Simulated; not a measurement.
Unnamed-code run on GeO2 (P4_2/mnm, 6 atoms in the cell): self-consistent single point.

Level of theory: PBE with spin-orbit coupling (plane waves, PAW; the unnamed code).

```xyz
6
Lattice="4.3303 0.0000 0.0000 0.0000 4.3303 0.0000 0.0000 0.0000 2.8230" Properties=species:S:1:pos:R:3 pbc="T T T"
Ge     2.1652     2.1652     1.4115
Ge     0.0000     0.0000     0.0000
O      3.0063     3.0063     0.0000
O      1.3241     1.3241     0.0000
O      3.4893     0.8411     1.4115
O      0.8411     3.4893     1.4115
```

Reference input (self-consistent single point, DFT, PBE, plane waves, default PAW files): kpoints.mp_grid.grid = 4 4 6; hamiltonian.xc = pbe; hamiltonian.pseudopotentials = {kind: paw} (the program's default PAW files); scf.occupations.method = fermi_dirac; scf.occupations.width = 0.05 eV. This run's input differs from it in these lines:

Unnamed-code input:
```diff
@@ -20,2 +20,5 @@
     kind: paw
+magnetization:
+  noncollinear: true
+  spin_orbit: true
 scf:
```

Output, abridged:

```
SCF iter   1: F=—  HF=-10860.448020 eV  |F-HF|=—  |Δ(HF+E_count)|=         —  Δρ=1.23e-1  dr2=4.55e0  dr2_m=0.00e0 (ungated)  ethr=3.10e-3  |M|=0.00e0 ∫|m|=0.00e0 μB  |m|>n=0.0e0 m-floor=0.0e0 τ_xc=0.0e0  β_m=0.30  ⟨swp⟩=6.1  Hψ=3456  notcnv=0  defer=20
all-band conjugate gradients solve this SCF's bands
preconditioner: auto → Resta (q_TF=auto, 2.720 Å⁻¹)
   [... lines left out ...]
SCF iter   7: F=—  HF=-10859.113968 eV  |F-HF|=—  |Δ(HF+E_count)|=   2.83e-5  Δρ=4.44e-5  dr2=8.21e-7  dr2_m=0.00e0 (ungated)  ethr=3.93e-8  |M|=0.00e0 ∫|m|=0.00e0 μB  |m|>n=0.0e0 m-floor=0.0e0 τ_xc=0.0e0  β_m=0.95  ⟨swp⟩=2.1  Hψ=1136  notcnv=0  defer=168
SCF iter   8: F=-10859.113969 eV  HF=-10859.113969 eV  |F-HF|=1.71e-8  |Δ(HF+E_count)|=   1.25e-6  Δρ=6.13e-6  dr2=1.72e-8  dr2_m=0.00e0 (ungated)  ethr=1.92e-10  |M|=0.00e0 ∫|m|=0.00e0 μB  |m|>n=0.0e0 m-floor=0.0e0 τ_xc=0.0e0  ⟨swp⟩=12.2  Hψ=3681  notcnv=0
SCF 1 converged in 8 iterations: F = -10859.113969 eV  dr2 = 1.72e-8
Magnetization: |M| = 0.0000 μB,  M = (+0.0000, +0.0000, +0.0000) μB
Absolute magnetization: 0.0000 μB (∫|m|)
  site 0: m = (+0.0000, +0.0000, +0.0000) μB, |m| = 0.0000 μB  (R = 0.76 Å)
  site 1: m = (+0.0000, +0.0000, +0.0000) μB, |m| = 0.0000 μB  (R = 0.76 Å)
  site 2: m = (+0.0000, +0.0000, +0.0000) μB, |m| = 0.0000 μB  (R = 0.76 Å)
  site 3: m = (+0.0000, +0.0000, +0.0000) μB, |m| = 0.0000 μB  (R = 0.76 Å)
  site 4: m = (+0.0000, +0.0000, +0.0000) μB, |m| = 0.0000 μB  (R = 0.76 Å)
  site 5: m = (+0.0000, +0.0000, +0.0000) μB, |m| = 0.0000 μB  (R = 0.76 Å)
Free energy (F): -10859.113969 eV
Internal energy: -10859.113969 eV  (E = F + TS)
E sigma→0 (E₀):  -10859.113969 eV
Fermi energy:    12.565353 eV
--- Forces (eV/Å), atoms counted from 1 ---
   [... lines left out ...]
  atom   6  O      0.24898370    -0.24898370    -0.00000000
--- Stress (GPa, compression-positive) ---
       25.420796       0.000000       0.000000
        0.000000      25.420796       0.000000
        0.000000       0.000000      31.406573
  P = ⅓ Tr σ = 27.4161 GPa (274.161 kbar)
  The stress holds the Pulay correction. Without it, at fixed plane waves, as pw.x and ABINIT print it: P = 26.5125 GPa
```

The run converged in 8 iterations. Against the reference run the pressure hardly changes (27.43 to 27.42 GPa), the largest force hardly changes (0.353 to 0.352 eV/Å) and the gap on the mesh moves little (2.580 to 2.582 eV).

The starting cell comes from a database of computed structures (which also holds hypothetical and non-ambient phases and stackings), without a prior relaxation at this level. Its lattice was rescaled by a random factor within 2.5 % of one. With a pressure of about 27 GPa the cell is away from its equilibrium volume at this level. The unnamed code's pressure includes its estimate of the finite-basis (Pulay) stress. Without the estimate this run gives 26.51 GPa.
